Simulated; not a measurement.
HfC: response to strain

Base system: HfC in the rock salt structure (space group Fm-3m, No. 225; relaxed with 0.1 eV smearing).

```
CELL_PARAMETERS angstrom
      0.00000     2.32568     2.32568
      2.32568     0.00000     2.32568
      2.32568     2.32568     0.00000
ATOMIC_POSITIONS crystal
  C  0.00000 0.00000 0.00000
  Hf 0.50000 0.50000 0.50000
```

Cartesian axes are those of the cell as printed.

Strains are applied to the cell and any free atomic positions relax; under biaxial strain the out-of-plane vector relaxes too; under stress the whole cell relaxes.

Calculations: PBE (plane waves to 420 eV, PAW, no spin-orbit coupling).

Candidates:
(a) biaxial strain +1.53 %, plane normal [110]
(b) strain tensor (xx, yy, zz, yz, xz, xy) = (−0.69, −2.06, +1.08, +0.39, +0.38, +0.41) %
(c) uniaxial stress, 2 GPa tension along z
(d) tensor shear ε_yz = −1.37 %
(e) uniaxial strain ε_yy = −1.02 %

Notes on the quantities. energy relative to the base: free energy F.

Order them by energy relative to the base, lowest first.

(c) uniaxial stress, 2 GPa tension along z (+0.3 meV/atom), (e) uniaxial strain ε_yy = −1.02 % (+2.1 meV/atom), (d) tensor shear ε_yz = −1.37 % (+5.0 meV/atom), (a) biaxial strain +1.53 %, plane normal [110] (+9.4 meV/atom), (b) strain tensor (xx, yy, zz, yz, xz, xy) = (−0.69, −2.06, +1.08, +0.39, +0.38, +0.41) % (+12 meV/atom)

A biaxial case was relaxed in a doubled cell and then solved in the primitive one. Stability under load was not tested beyond the relaxation. The final runs are not spin-polarised.

The program is a quantum-chemistry and plane-wave code.
